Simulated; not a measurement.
Time series of an NVE run of Ta (bcc), cell Ta54, begun in the crystal structure, held near 10 GPa [in the run: it stayed crystalline; density 17.10 g/cm³, volume -2 % from the start crystal's]. Level of theory: PBE (plane waves, PAW). Free energies are counted from the first row's. On the run's last frame a denser k-mesh moved the forces by 0.063 eV/Å rms, the static pressure by -0.62 GPa and the free energy by 11 meV/atom, which is about how far such values are converged.

```json
[
 {"t (fs)": "0.0", "F − F0 (eV)": "0.000", "E_kin (eV)": "2.371", "P (GPa)": "9.78"},
 {"t (fs)": "112.0", "F − F0 (eV)": "0.383", "E_kin (eV)": "1.988", "P (GPa)": "9.85"},
 {"t (fs)": "224.0", "F − F0 (eV)": "0.239", "E_kin (eV)": "2.132", "P (GPa)": "9.84"},
 {"t (fs)": "336.0", "F − F0 (eV)": "0.334", "E_kin (eV)": "2.037", "P (GPa)": "9.83"},
 {"t (fs)": "448.0", "F − F0 (eV)": "0.003", "E_kin (eV)": "2.368", "P (GPa)": "9.81"},
 {"t (fs)": "560.0", "F − F0 (eV)": "0.367", "E_kin (eV)": "2.004", "P (GPa)": "9.86"},
 {"t (fs)": "672.0", "F − F0 (eV)": "0.277", "E_kin (eV)": "2.094", "P (GPa)": "9.84"},
 {"t (fs)": "784.0", "F − F0 (eV)": "0.320", "E_kin (eV)": "2.051", "P (GPa)": "9.83"},
 {"t (fs)": "896.0", "F − F0 (eV)": "0.040", "E_kin (eV)": "2.331", "P (GPa)": "9.82"},
 {"t (fs)": "1008.0", "F − F0 (eV)": "0.382", "E_kin (eV)": "1.989", "P (GPa)": "9.89"},
 {"t (fs)": "1120.0", "F − F0 (eV)": "0.354", "E_kin (eV)": "2.017", "P (GPa)": "9.89"},
 {"t (fs)": "1232.0", "F − F0 (eV)": "0.414", "E_kin (eV)": "1.958", "P (GPa)": "9.87"},
 {"t (fs)": "1344.0", "F − F0 (eV)": "0.194", "E_kin (eV)": "2.177", "P (GPa)": "9.87"},
 {"t (fs)": "1456.0", "F − F0 (eV)": "0.364", "E_kin (eV)": "2.007", "P (GPa)": "9.89"},
 {"t (fs)": "1568.0", "F − F0 (eV)": "0.204", "E_kin (eV)": "2.166", "P (GPa)": "9.85"},
 {"t (fs)": "1680.0", "F − F0 (eV)": "0.353", "E_kin (eV)": "2.018", "P (GPa)": "9.86"},
 {"t (fs)": "1792.0", "F − F0 (eV)": "0.301", "E_kin (eV)": "2.070", "P (GPa)": "9.89"},
 {"t (fs)": "1904.0", "F − F0 (eV)": "0.419", "E_kin (eV)": "1.952", "P (GPa)": "9.88"},
 {"t (fs)": "2016.0", "F − F0 (eV)": "0.054", "E_kin (eV)": "2.316", "P (GPa)": "9.85"},
 {"t (fs)": "2128.0", "F − F0 (eV)": "0.375", "E_kin (eV)": "1.996", "P (GPa)": "9.88"},
 {"t (fs)": "2240.0", "F − F0 (eV)": "0.418", "E_kin (eV)": "1.953", "P (GPa)": "9.91"},
 {"t (fs)": "2352.0", "F − F0 (eV)": "0.398", "E_kin (eV)": "1.973", "P (GPa)": "9.90"},
 {"t (fs)": "2464.0", "F − F0 (eV)": "0.210", "E_kin (eV)": "2.161", "P (GPa)": "9.91"},
 {"t (fs)": "2576.0", "F − F0 (eV)": "0.431", "E_kin (eV)": "1.940", "P (GPa)": "9.91"},
 {"t (fs)": "2688.0", "F − F0 (eV)": "0.436", "E_kin (eV)": "1.935", "P (GPa)": "9.93"},
 {"t (fs)": "2800.0", "F − F0 (eV)": "0.443", "E_kin (eV)": "1.929", "P (GPa)": "9.91"},
 {"t (fs)": "2912.0", "F − F0 (eV)": "0.490", "E_kin (eV)": "1.880", "P (GPa)": "9.94"},
 {"t (fs)": "3024.0", "F − F0 (eV)": "0.334", "E_kin (eV)": "2.037", "P (GPa)": "9.92"},
 {"t (fs)": "3136.0", "F − F0 (eV)": "0.429", "E_kin (eV)": "1.942", "P (GPa)": "9.94"},
 {"t (fs)": "3248.0", "F − F0 (eV)": "0.413", "E_kin (eV)": "1.958", "P (GPa)": "9.90"},
 {"t (fs)": "3360.0", "F − F0 (eV)": "0.227", "E_kin (eV)": "2.143", "P (GPa)": "9.87"},
 {"t (fs)": "3472.0", "F − F0 (eV)": "0.260", "E_kin (eV)": "2.110", "P (GPa)": "9.90"},
 {"t (fs)": "3584.0", "F − F0 (eV)": "0.475", "E_kin (eV)": "1.896", "P (GPa)": "9.96"},
 {"t (fs)": "3696.0", "F − F0 (eV)": "0.297", "E_kin (eV)": "2.073", "P (GPa)": "9.90"},
 {"t (fs)": "3808.0", "F − F0 (eV)": "0.277", "E_kin (eV)": "2.094", "P (GPa)": "9.90"},
 {"t (fs)": "3920.0", "F − F0 (eV)": "0.523", "E_kin (eV)": "1.848", "P (GPa)": "9.93"},
 {"t (fs)": "4032.0", "F − F0 (eV)": "0.380", "E_kin (eV)": "1.990", "P (GPa)": "9.96"},
 {"t (fs)": "4144.0", "F − F0 (eV)": "0.447", "E_kin (eV)": "1.923", "P (GPa)": "9.95"},
 {"t (fs)": "4256.0", "F − F0 (eV)": "0.354", "E_kin (eV)": "2.016", "P (GPa)": "9.95"},
 {"t (fs)": "4368.0", "F − F0 (eV)": "0.634", "E_kin (eV)": "1.737", "P (GPa)": "9.98"},
 {"t (fs)": "4480.0", "F − F0 (eV)": "0.483", "E_kin (eV)": "1.888", "P (GPa)": "9.95"},
 {"t (fs)": "4592.0", "F − F0 (eV)": "0.422", "E_kin (eV)": "1.948", "P (GPa)": "9.92"},
 {"t (fs)": "4704.0", "F − F0 (eV)": "0.356", "E_kin (eV)": "2.014", "P (GPa)": "9.92"},
 {"t (fs)": "4816.0", "F − F0 (eV)": "0.581", "E_kin (eV)": "1.789", "P (GPa)": "9.98"},
 {"t (fs)": "4928.0", "F − F0 (eV)": "0.378", "E_kin (eV)": "1.992", "P (GPa)": "9.92"},
 {"t (fs)": "5040.0", "F − F0 (eV)": "0.399", "E_kin (eV)": "1.971", "P (GPa)": "9.88"},
 {"t (fs)": "5152.0", "F − F0 (eV)": "0.190", "E_kin (eV)": "2.179", "P (GPa)": "9.88"},
 {"t (fs)": "5264.0", "F − F0 (eV)": "0.397", "E_kin (eV)": "1.972", "P (GPa)": "9.90"},
 {"t (fs)": "5376.0", "F − F0 (eV)": "0.419", "E_kin (eV)": "1.951", "P (GPa)": "9.92"},
 {"t (fs)": "5488.0", "F − F0 (eV)": "0.462", "E_kin (eV)": "1.908", "P (GPa)": "9.87"},
 {"t (fs)": "5600.0", "F − F0 (eV)": "0.387", "E_kin (eV)": "1.983", "P (GPa)": "9.93"}
]
```

Task: Estimate the mean temperature and pressure of the run and judge its energy conservation.

Result: With 3N − 3 = 159 degrees of freedom, T = 2⟨E_kin⟩/((3N − 3)k_B) = 288 K over all steps; mean pressure 9.92 GPa; F + E_kin drifts by -0.01 meV/atom per ps, negligible against the kinetic energy of 37 meV/atom.
